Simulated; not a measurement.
Base system: BeO in the wurtzite structure (space group P6_3mc, No. 186; a = 2.6905 Å, c = 4.3699 Å). Axes: x lies along a and z along c of the hexagonal cell.

Method: r2SCAN, without spin-orbit coupling.

Before the change:

The band gap comes out as 8.55 eV and the valence-band top at Γ comes out as 0.00, -0.04, -0.04 eV. The shortest interatomic distance comes out as 3.104 bohr.

Now apply this change: the symmetric strain tensor [0.0145 -0.0022 -0.0063; -0.0022 -0.0036 -0.0024; -0.0063 -0.0024 -0.0048], atoms relaxed at fixed cell.

Q: Predict the new band gap, energy relative to the base, valence-band top at Γ, shortest interatomic distance and stress.

A: The band gap falls by 0.12 eV, from 8.55 eV to 8.43 eV; the energy goes up by 2.6 meV/atom; the valence-band top at Γ (three highest levels, from the VBM) becomes 0.00, -0.07, -0.18 eV (base: 0.00, -0.04, -0.04 eV); the shortest interatomic distance falls by 0.0048 bohr to 3.100 bohr; the stress (xx, yy, zz, yz, xz, xy; compression positive) amounts to (-5.60, 0.26, 1.45, 0.71, 1.91, 0.73) GPa.

Stability against distortions was not tested.
